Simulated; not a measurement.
Starting structure for the (111) surface of rock-salt PbTe in its 1x1 cell (cut with top plane Pb, bottom plane Pb), relaxed from an ideal cut (the real face may reconstruct), outermost plane spacing 1.90 Å in the ideal cut (one of several cuts of this face), with 1 Pb a cell over the bulk's ratio.

```xyz
7
Lattice="4.6466 0.0000 0.0000 -2.3233 4.0240 0.0000 0.0000 0.0000 27.5000" Properties=species:S:1:pos:R:3 pbc="T T T"
Pb     0.0000     2.6827     8.0592
Te     0.0000     0.0000     9.9561
Pb     2.3233     1.3413    11.8531
Te     0.0000     2.6827    13.7500
Pb     0.0000     0.0000    15.6469
Te     2.3233     1.3413    17.5439
Pb     0.0000     2.6827    19.4408
```

Computed with PBE (plane waves to 420 eV, PAW).

Slab: 7 atoms, Pb4Te3, 11.4 Å thick at the start; k 6x6x1, smearing 0.025 eV, dipole-corrected; all atoms relaxed; start symmetry kept, larger cells not searched; no spin (no spin-polarised run to compare, though such a face may carry moments), no spin-orbit, no U.

### Question
Which atoms move most when this structure relaxes, how far, and what energy is gained?

### Answer
the energy falls by 0.15 eV. Moves over a fifth of the largest (Å, atoms counted from 1):

```
atom    Δx    Δy     Δz
----  ----  ----  -----
Te2   0.00  0.00  -0.24
Te6   0.00  0.00   0.24
```

Path of the relaxation:

```tsv
step	E − E_final (eV)
1	0.149
2	0.026
3	0.005
4	0.000
5	0.000
```
